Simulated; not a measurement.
System: Nb2O5 (C2/c, No. 15, 14 atoms in the cell; start mp-604). Method: PBEsol (plane waves, PAW).

Numerical settings: plane-wave cutoff 500 eV, 10×10×8 k mesh (along the axes of the cell as run), gaussian smearing 0.02 eV, no spin polarisation, scalar-relativistic PAW data made under PBE.

Cell (relaxed at this level):

```xyz
14
Lattice="6.3936 -2.4433 0.0101 6.3936 2.4433 0.0101 -1.3857 0.0000 5.3760" Properties=species:S:1:pos:R:3 pbc="T T T"
Nb     3.5623    -1.2635     4.0148
Nb     7.8392     1.2635     1.3814
Nb     7.1464    -1.2635     4.0694
Nb     4.2552     1.2635     1.3268
O      1.7592    -0.3439     3.3802
O      9.6423     0.3439     2.0160
O      8.9495    -0.3439     4.7040
O      2.4520     0.3439     0.6922
O      6.0472     1.9263     1.3541
O      5.3543    -1.9263     4.0421
O      7.1489    -0.2541     2.5744
O      4.2526     0.2541     2.8218
O      4.9455    -0.2541     0.1338
O      6.4561     0.2541     5.2624
```

### Question
What does this level give for the band gap?

### Answer

- band gap = 2.61 eV (on the SCF k mesh)

Note: the relaxation could not lower the start's symmetry, so the cell can be a saddle point above a distorted one.

Spin–orbit coupling is not included.

The computed numbers hold no vibrational or temperature effects.

Computing time: about 40 core-minutes (a rough figure).

A start named mp-… is a Materials Project structure, which need not be a measured phase.

The program is an electronic-structure code.
